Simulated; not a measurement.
Results of PBEsol (PAW) for TlF (Pbcm, No. 57).

Run with plane-wave cutoff 520 eV, 8×6×6 k mesh (along the axes of the cell as run), Fermi–Dirac smearing 0.01 eV, scalar-relativistic PAW data made under PBE.

Cell (measured lattice):

Space group Pbcm (No. 57); a = 6.096 Å, b = 5.489 Å, c = 5.183 Å, α = β = γ = 90.00°

```tsv
atom	site	symmetry	x	y	z
Tl	4d	..m	0.2550	0.0096	0.2500
F	4d	..m	0.1407	0.5628	0.2500
```

Question: What does this level give for the band gap, smallest direct gap on the k points sampled and direct gap at Γ?

Answer: 
band gap: 2.84 eV
smallest direct gap on the k points sampled: 2.92 eV
direct gap at Γ: 4.22 eV

Note: cell and atoms aren't relaxed at this level (largest force component 0.06 eV/Å, pressure -0.9 GPa).

Spin–orbit coupling is not included; with these elements it can move the gap by several tenths of an eV or more.

Computed values are for the static lattice.

The result took about 70 core-seconds (a rough figure).

The program is a first-principles code.
